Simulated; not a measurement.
The structure below was relaxed with PBEsol (PAW; 420 eV plane waves; scalar-relativistic without spin-orbit coupling).

```yaml
crystal:
  lattice:
    - [3.02284, 0.00000, 0.00000]
    - [-1.51142, 2.61785, 0.00000]
    - [0.00000, 0.00000, 18.36792]
  atoms:
    - { symbol: Nb, position: [0.66667, 0.33333, 0.86923] }
    - { symbol: Nb, position: [0.33333, 0.66667, 0.13077] }
    - { symbol: Nb, position: [0.33333, 0.66667, 0.36923] }
    - { symbol: Nb, position: [0.66667, 0.33333, 0.63077] }
    - { symbol: Ga, position: [0.66667, 0.33333, 0.25000] }
    - { symbol: Ga, position: [0.33333, 0.66667, 0.75000] }
    - { symbol: Sn, position: [0.00000, 0.00000, 0.00000] }
    - { symbol: Sn, position: [0.00000, 0.00000, 0.50000] }
```

**Question.** Find the space group and the Wyckoff positions.

**Answer.** Space group P6₃/mmc (No. 194); a = b = 3.023 Å, c = 18.368 Å, α = β = 90.00°, γ = 120.00°

| atom | site | symmetry | x | y | z |
|---|---|---|---|---|---|
| Nb | 4f | 3m. | 0.3333 | 0.6667 | 0.1308 |
| Ga | 2d | -6m2 | 0.6667 | 0.3333 | 0.2500 |
| Sn | 2a | -3m. | 0.0000 | 0.0000 | 0.0000 |

**Question.** Describe the coordination.

**Answer.** The crystal has 8 atoms in its conventional cell. Conventional cell: a = 3.0228 Å, b = 3.0228 Å, c = 18.3679 Å, α = 90.00°, β = 90.00°, γ = 120.00°. Nb has 3 Ga at 2.800 Å and 3 Sn at 2.969 Å and 6 Nb at 3.023 Å (cuboctahedral). Ga sees 6 Nb at 2.800 Å. Sn is coordinated by 6 Nb at 2.969 Å and 6 Sn at 3.023 Å (cuboctahedral). (Neighbours: up to the widest gap in distance over summed covalent radii, below 1.35, at either atom.)

No phonon test of stability was made. The final runs are not spin-polarised. The cell was made from Nb2GaC by this change: C → Sn; the result is a hypothetical phase, not in the database extracts checked. Nb2GaSn changed shape or symmetry markedly on relaxing and may have left the parent's structure type.
